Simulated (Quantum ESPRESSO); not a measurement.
Worked example: self-consistent single point of GaN (R3m, 2 atoms in the cell) in Quantum ESPRESSO.

Method of the run: PBE, PseudoDojo standard norm-conserving (PBE) pseudopotentials (plane waves; Quantum ESPRESSO).

```
GaN
1.0
    0.00000     2.24870     2.24870
    2.24870     0.00000     2.24870
    2.24870     2.24870     0.00000
Ga N
1 1
Direct
  0.00642   0.00642   0.00642
  0.25000   0.25000   0.25000
```

Reference input (self-consistent single point, DFT, PBE, plane waves, PseudoDojo standard norm-conserving (PBE) pseudopotentials): ecutwfc = 85 Ry; occupations = smearing; smearing = fd; degauss = 0.00147 Ry; potentials = {Ga: Ga.upf, N: N.upf}; K_POINTS = automatic 5 5 5 0 0 0; conv_thr = 1e-09 Ry; mixing_beta = 0.7. This run's input differs from it in these lines:

```diff
@@ -13,3 +13,3 @@
     ntyp = 2
-    ecutwfc = 85
+    ecutwfc = 38
     occupations = 'smearing'
```

The program printed (abridged):

```
     Self-consistent Calculation

     iteration #  1     ecut=    38.00 Ry     beta= 0.70

---- Real-time Memory Report at c_bands before calling an iterative solver
            43 MiB given to the printing process from OS
            12 MiB allocation reported by mallinfo(arena+hblkhd)
------------------

     negative rho (up, down):  1.046E-04 0.000E+00

     total energy              =    -169.87799136 Ry
     estimated scf accuracy    <       1.29126160 Ry

     iteration #  2     ecut=    38.00 Ry     beta= 0.70

---- Real-time Memory Report at c_bands before calling an iterative solver
   [... lines left out ...]

---- Real-time Memory Report at c_bands before calling an iterative solver
            47 MiB given to the printing process from OS
            14 MiB allocation reported by mallinfo(arena+hblkhd)
------------------

     total energy              =    -170.29170210 Ry
     estimated scf accuracy    <          2.0E-09 Ry

     iteration #  9     ecut=    38.00 Ry     beta= 0.70

---- Real-time Memory Report at c_bands before calling an iterative solver
            47 MiB given to the printing process from OS
            14 MiB allocation reported by mallinfo(arena+hblkhd)
------------------
     End of self-consistent calculation

     the Fermi energy is    11.8754 ev

!    total energy              =    -170.29170210 Ry
     estimated scf accuracy    <          5.5E-10 Ry
     smearing contrib. (-TS)   =      -0.00000000 Ry
     internal energy E=F+TS    =    -170.29170210 Ry

     convergence has been achieved in   9 iterations

     Forces acting on atoms (cartesian axes, Ry/au):

     atom    1 type  1   force =    -0.01374401   -0.01374401   -0.01374401
     atom    2 type  2   force =     0.01374401    0.01374401    0.01374401

     Total force =     0.033666     Total SCF correction =     0.000040

          total   stress  (Ry/bohr**3)                   (kbar)     P=   -11408.22
  -0.07755151   0.00012920   0.00012920       -11408.22       19.01       19.01
   0.00012920  -0.07755151   0.00012920           19.01   -11408.22       19.01
   0.00012920   0.00012920  -0.07755151           19.01       19.01   -11408.22

   JOB DONE.
```

The run converged in 9 iterations. Against the reference run the free energy rises by 23.6 eV/atom, the pressure goes from 6.68 to -1141 GPa, the largest force goes from 0.723 to 0.612 eV/Å and the gap on the mesh goes from 1.738 to 1.342 eV.

The starting cell has typed, rounded lattice constants, without a prior relaxation at this level. Its lattice was rescaled by up to half a per cent. One atom was moved a little off its site on purpose. At the lowered cutoff the pressure carries the error of an incomplete plane-wave basis.
